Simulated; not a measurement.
Structure of liquid or glassy (it is in mid-quench) In₉Ga₉Zn₉O₃₆H₄ (periodic cell): The frame is taken from the quench, at a set temperature of 1667 K (mean kinetic temperature of the ramp that ends there 1813 K), run with the CHGNet potential and a short-range wall. O atoms were pushed apart under 1.9 Å during the dynamics, to hinder bonds among them. The volume is set by the preparation, not predicted. It is a model cell: composition and starting density were chosen by hand, and all elements were melted together. Formal charges leave 4 electrons over. Levels lie close to the Fermi energy in this frame, and no moments were tried. The stretch lasted under a few ps.

```
Ga9In9Zn9H4O36
1.0
    9.34170     0.00000     0.00000
    0.00000     9.34170     0.00000
    0.00000     0.00000     9.34170
In Ga Zn O H
9 9 9 36 4
Direct
  0.77064   0.69750   0.99253
  0.35968   0.81252   0.52619
  0.49891   0.12746   0.40973
  0.23010   0.23511   0.24548
  0.72037   0.89919   0.64883
  0.20583   0.86538   0.15865
  0.94349   0.76083   0.36739
  0.90206   0.49414   0.61275
  0.27006   0.49193   0.77497
  0.61877   0.49415   0.68502
  0.45310   0.80882   0.87829
  0.36164   0.53266   0.11438
  0.52903   0.07591   0.04793
  0.07992   0.57057   0.98800
  0.06953   0.76202   0.71235
  0.49311   0.24100   0.73078
  0.07429   0.02187   0.49933
  0.17079   0.08108   0.83808
  0.00235   0.46566   0.23744
  0.80841   0.18599   0.50257
  0.58007   0.44695   0.35586
  0.64187   0.35723   0.00526
  0.54689   0.79421   0.28704
  0.87435   0.01925   0.98493
  0.28186   0.56290   0.43577
  0.87382   0.33085   0.92636
  0.14658   0.30323   0.57749
  0.60721   0.17062   0.60871
  0.56645   0.88575   0.03997
  0.88748   0.73434   0.63914
  0.59594   0.93050   0.45982
  0.16553   0.85045   0.41546
  0.71749   0.43921   0.51570
  0.27426   0.98907   0.96364
  0.06249   0.56161   0.43605
  0.69586   0.25329   0.30226
  0.27424   0.09855   0.48890
  0.75810   0.69148   0.25474
  0.05700   0.57737   0.80266
  0.99420   0.18626   0.87397
  0.09027   0.95535   0.70243
  0.83928   0.87883   0.84822
  0.45858   0.23005   0.95448
  0.62633   0.67977   0.81880
  0.33097   0.68088   0.24187
  0.71066   0.18323   0.05275
  0.60034   0.53788   0.11812
  0.37767   0.37584   0.30611
  0.35878   0.62352   0.92441
  0.03102   0.99285   0.17988
  0.21295   0.65467   0.62343
  0.17738   0.43852   0.09940
  0.88509   0.48891   0.08430
  0.26089   0.23796   0.75243
  0.87285   0.98776   0.46028
  0.52140   0.92748   0.74066
  0.72935   0.36310   0.82245
  0.02244   0.75993   0.05212
  0.03140   0.21348   0.33321
  0.49698   0.64418   0.45231
  0.44624   0.39848   0.63682
  0.39171   0.05900   0.22846
  0.96894   0.28702   0.56204
  0.02135   0.09396   0.24517
  0.74905   0.21572   0.22037
  0.70858   0.60585   0.20696
  0.28528   0.09878   0.59351
```

Calculation: PBE, scalar-relativistic without spin-orbit coupling (plane waves to 420 eV, PAW). Sampling: the zone centre alone; Fermi-Dirac width 0.1 eV; no spin polarisation. One k-point is coarse where levels lie close to the Fermi energy, as here: forces can move by some tenths of an eV/Å on a denser mesh.

Task: What static pressure (without the ions' kinetic part) does the frame have on this sampling and cutoff?

Result: 5.73 GPa

Task: What forces act on the atoms?

Result: 
| atom | Fx | Fy | Fz |
|---|---|---|---|
| In1 | 0.05 | 0.91 | 0.06 |
| In2 | 1.93 | 1.33 | 1.03 |
| In3 | 2.03 | 0.10 | -0.10 |
| In4 | -0.39 | -1.21 | -1.42 |
| In5 | 0.58 | -0.37 | 0.48 |
| In6 | 0.52 | 0.17 | -0.47 |
| In7 | -0.02 | 0.58 | 0.31 |
| In8 | 1.92 | 1.11 | -0.24 |
| In9 | 1.02 | -1.86 | -1.72 |
| Ga10 | -0.09 | 1.72 | 0.79 |
| Ga11 | 1.31 | -0.32 | 0.99 |
| Ga12 | 2.31 | 0.04 | 0.46 |
| Ga13 | -0.19 | 0.28 | 0.63 |
| Ga14 | -2.10 | 1.78 | 3.18 |
| Ga15 | -1.26 | 0.23 | 0.15 |
| Ga16 | -2.59 | -1.86 | 5.38 |
| Ga17 | -1.01 | -0.75 | -0.85 |
| Ga18 | -2.10 | 1.99 | 0.47 |
| Zn19 | 0.38 | -0.65 | 2.97 |
| Zn20 | -1.40 | 0.43 | -1.17 |
| Zn21 | 0.24 | 0.31 | -0.55 |
| Zn22 | -3.14 | 2.42 | 1.69 |
| Zn23 | 0.83 | -0.46 | 0.18 |
| Zn24 | 0.70 | 1.51 | 0.45 |
| Zn25 | 0.08 | -1.23 | -1.04 |
| Zn26 | 4.90 | -1.22 | 2.42 |
| Zn27 | 4.51 | 0.67 | 0.62 |
| O28 | 2.31 | -1.58 | -2.41 |
| O29 | -0.25 | -1.55 | 0.62 |
| O30 | -0.09 | -1.63 | -2.41 |
| O31 | -1.21 | -1.12 | -1.75 |
| O32 | -1.28 | 0.90 | -0.60 |
| O33 | -0.79 | 0.71 | 0.40 |
| O34 | 1.44 | -2.38 | 1.17 |
| O35 | -1.49 | -1.14 | -2.30 |
| O36 | -0.91 | 0.18 | 3.26 |
| O37 | -0.39 | 0.50 | 0.86 |
| O38 | -0.47 | 1.62 | -0.03 |
| O39 | -1.74 | -0.78 | -0.74 |
| O40 | 0.90 | -1.74 | 0.81 |
| O41 | 0.92 | 0.78 | -1.07 |
| O42 | -0.25 | 0.02 | 1.06 |
| O43 | 0.02 | 1.44 | -2.00 |
| O44 | -0.34 | -2.12 | -1.57 |
| O45 | -0.52 | 1.21 | -0.88 |
| O46 | 1.87 | -3.88 | 0.36 |
| O47 | -1.86 | -1.24 | -0.08 |
| O48 | 1.20 | 1.60 | 0.49 |
| O49 | -0.39 | 0.95 | 1.12 |
| O50 | -1.63 | 2.03 | 0.35 |
| O51 | 2.18 | 1.37 | 0.18 |
| O52 | 0.77 | -0.34 | 0.03 |
| O53 | 0.29 | 0.06 | -2.52 |
| O54 | 0.72 | -0.72 | -0.97 |
| O55 | 1.20 | -0.35 | 1.00 |
| O56 | -2.46 | 0.44 | -0.30 |
| O57 | -4.12 | 2.49 | -5.02 |
| O58 | 0.94 | -2.35 | -0.23 |
| O59 | 1.11 | -0.14 | -1.27 |
| O60 | -0.25 | -0.70 | 0.35 |
| O61 | -0.08 | 3.16 | 0.07 |
| O62 | -0.08 | 0.31 | -1.19 |
| O63 | -4.13 | 0.05 | 1.49 |
| H64 | -0.20 | -1.19 | -0.74 |
| H65 | -0.35 | -0.33 | -0.96 |
| H66 | -0.06 | -0.57 | 0.41 |
| H67 | 0.46 | 0.36 | 0.30 |
(forces in eV/Å)
